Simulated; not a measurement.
A periodic model of amorphous Hf₂₀O₄₀:

```yaml
crystal:
  lattice:
    - [9.46046, 0.00000, 0.00000]
    - [0.00000, 9.46046, 0.00000]
    - [0.00000, 0.00000, 9.46046]
  atoms:
    - { symbol: Hf, position: [0.55656, 0.11405, 0.21216] }
    - { symbol: Hf, position: [0.32437, 0.37748, 0.04418] }
    - { symbol: Hf, position: [0.03701, 0.12110, 0.99166] }
    - { symbol: Hf, position: [0.37514, 0.74345, 0.17160] }
    - { symbol: Hf, position: [0.21377, 0.06877, 0.29981] }
    - { symbol: Hf, position: [0.12137, 0.07965, 0.65696] }
    - { symbol: Hf, position: [0.82538, 0.08127, 0.44343] }
    - { symbol: Hf, position: [0.46678, 0.09681, 0.58016] }
    - { symbol: Hf, position: [0.68378, 0.98231, 0.85224] }
    - { symbol: Hf, position: [0.32403, 0.76782, 0.53637] }
    - { symbol: Hf, position: [0.20045, 0.77370, 0.86115] }
    - { symbol: Hf, position: [0.37076, 0.43757, 0.69373] }
    - { symbol: Hf, position: [0.97574, 0.44012, 0.86891] }
    - { symbol: Hf, position: [0.44448, 0.41827, 0.36025] }
    - { symbol: Hf, position: [0.89672, 0.74807, 0.68197] }
    - { symbol: Hf, position: [0.58954, 0.61748, 0.90474] }
    - { symbol: Hf, position: [0.69827, 0.70863, 0.31929] }
    - { symbol: Hf, position: [0.71839, 0.45273, 0.56920] }
    - { symbol: Hf, position: [0.77122, 0.39946, 0.15822] }
    - { symbol: Hf, position: [0.01970, 0.77594, 0.22388] }
    - { symbol: O, position: [0.29344, 0.64493, 0.71644] }
    - { symbol: O, position: [0.56993, 0.55142, 0.69496] }
    - { symbol: O, position: [0.48126, 0.72892, 0.37571] }
    - { symbol: O, position: [0.72461, 0.76749, 0.82199] }
    - { symbol: O, position: [0.18239, 0.77304, 0.35130] }
    - { symbol: O, position: [0.27804, 0.99441, 0.50064] }
    - { symbol: O, position: [0.02105, 0.22965, 0.79087] }
    - { symbol: O, position: [0.87597, 0.59959, 0.22038] }
    - { symbol: O, position: [0.40722, 0.73975, 0.95253] }
    - { symbol: O, position: [0.83551, 0.87232, 0.30947] }
    - { symbol: O, position: [0.80298, 0.26530, 0.53088] }
    - { symbol: O, position: [0.32554, 0.51909, 0.19804] }
    - { symbol: O, position: [0.00892, 0.66899, 0.85890] }
    - { symbol: O, position: [0.86588, 0.02167, 0.93767] }
    - { symbol: O, position: [0.59640, 0.13104, 0.74018] }
    - { symbol: O, position: [0.45670, 0.88853, 0.65460] }
    - { symbol: O, position: [0.59176, 0.67111, 0.12895] }
    - { symbol: O, position: [0.84882, 0.95909, 0.62853] }
    - { symbol: O, position: [0.76214, 0.19354, 0.24290] }
    - { symbol: O, position: [0.59003, 0.01399, 0.03461] }
    - { symbol: O, position: [0.60426, 0.04348, 0.41662] }
    - { symbol: O, position: [0.16816, 0.73966, 0.07491] }
    - { symbol: O, position: [0.10577, 0.83503, 0.65033] }
    - { symbol: O, position: [0.29141, 0.21925, 0.66734] }
    - { symbol: O, position: [0.37820, 0.95626, 0.21421] }
    - { symbol: O, position: [0.95067, 0.32106, 0.05787] }
    - { symbol: O, position: [0.78171, 0.66748, 0.51527] }
    - { symbol: O, position: [0.05789, 0.98670, 0.16999] }
    - { symbol: O, position: [0.53593, 0.32448, 0.14941] }
    - { symbol: O, position: [0.16630, 0.99295, 0.86271] }
    - { symbol: O, position: [0.65945, 0.47924, 0.35224] }
    - { symbol: O, position: [0.19125, 0.43913, 0.89122] }
    - { symbol: O, position: [0.51817, 0.33465, 0.55213] }
    - { symbol: O, position: [0.46417, 0.42948, 0.89575] }
    - { symbol: O, position: [0.04482, 0.11276, 0.44639] }
    - { symbol: O, position: [0.37682, 0.21407, 0.34629] }
    - { symbol: O, position: [0.88992, 0.50424, 0.68743] }
    - { symbol: O, position: [0.22301, 0.20170, 0.10763] }
    - { symbol: O, position: [0.75669, 0.48278, 0.96128] }
    - { symbol: O, position: [0.32017, 0.52144, 0.49411] }
```

Methods: PBE, scalar-relativistic without spin-orbit coupling; r2SCAN, scalar-relativistic without spin-orbit coupling. Neutral PBE cell, which sets geometry, pressure and energy: sampling: a 2×2×2 Γ-centred mesh; Fermi-Dirac width 0.02 eV; no spin polarisation.

A CHGNet melt-quench gave the starting glass, which DFT then relaxed. O atoms were pushed apart under 1.9 Å during the dynamics, to hinder bonds among them. The hot cell started wider than the set density and was brought back towards it in steps. It is the lowest in DFT energy of 4 quenches. It is a model cell: composition and starting density were chosen by hand, and all elements were melted together. No dispersion term was used. Its density started from a set value of 8.26 and ended at 8.26 g/cm³. Cooling (nominally 240 K/ps over its main leg) ran many orders faster than in experiment, which tends to leave more defects and strain. One small periodic cell is one sample of the glass; other quenches scatter about these values. The volume was held where the preparation left it.

Question: Give the pressure, the energy against reference phases and the spacing of the highest filled and lowest empty levels.

Answer: 
* **Pressure on a 2×2×2 Γ-centred mesh**: -3.03 GPa
* **Largest force and stress component on that mesh (the relaxation ran on the zone centre alone)**: 0.08 eV/Å and 5.8 GPa
* **Energy relative to HfO2 (P2_1/c) (lowest mix at this level among the phases computed, not always the ambient ones)**: 0.186 eV/atom
* **Level gap on a 2×2×2 Γ-centred mesh (PBE)**: 3.90 eV
* **Level gap at the zone centre (PBE)**: 3.90 eV
* **Level gap at the zone centre (r2SCAN)**: 4.36 eV
* **Distance between the nearest levels spread over more than a fifth of the atoms or a third of the atoms of their main element (six at least) (PBE, zone centre)**: 4.23 eV

Question: At PBE and the zone centre, how localised are the states just below and above the Fermi level (participation number: the atoms over which a state spreads)?

Answer: The highest filled state is spread over 4.4 atoms' worth, largest on O36, with weights by element (charge in smoothed Voronoi cells) O 0.94, Hf 0.06. The lowest empty state is spread over 34.1 atoms' worth, largest on Hf2, with weights by element (charge in smoothed Voronoi cells) O 0.53, Hf 0.47.

At PBE the levels at the filled edge of the gap are localised (band-tail or defect states), and the nearest spread-out levels lie 4.2 eV apart at the zone centre.

Cut-offs for bonds: Hf-Hf 3.34 Å, Hf-O 2.70 Å, O-O 1.58 Å. Two cations that share two anions don't count as bonded, nor two that share one unless they lie closer than Hf-Hf 3.25 Å.

Added carriers, by the program with PBE, scalar-relativistic without spin-orbit coupling on the zone centre alone. Charged cells keep the cell fixed and stand in a uniform background, with no image correction, at a width of 0.01 eV; where the count is odd the moment is locked at 1 μB, unless the neutral cell bore moments. Each starts from the undistorted neutral geometry alone. PBE's self-interaction favours spread-out carriers, so it can miss traps that a hybrid finds.

Question: What happens at PBE when the cell takes an extra electron and the atoms relax?

Answer: Relaxation lowers the charged cell by 0.19 eV. The largest moves are O58 0.31 Å, Hf2 0.21 Å, O49 0.19 Å, O52 0.17 Å. The level that holds the added charge spreads over 6.9 atoms' worth, most on Hf2 (weight 0.29): a partly localised carrier. No bond crosses its cut-off with a change of over 0.15 Å (metal-metal contacts aside). Made neutral again at that geometry, the cell lies +0.77 eV from the neutral start.

Question: What happens at PBE when the cell takes a hole and the atoms relax?

Answer: Relaxation lowers the charged cell by 0.50 eV. The largest moves are O36 0.34 Å, Hf10 0.29 Å, O38 0.21 Å, O35 0.15 Å. The level that was emptied spreads over 2.6 atoms' worth, most on O36 (weight 0.56): a localised (trapped) carrier, which neighbours of that atom can share. Bonds formed: Hf6-O38. Made neutral again at that geometry, the cell lies +1.19 eV from the neutral start.
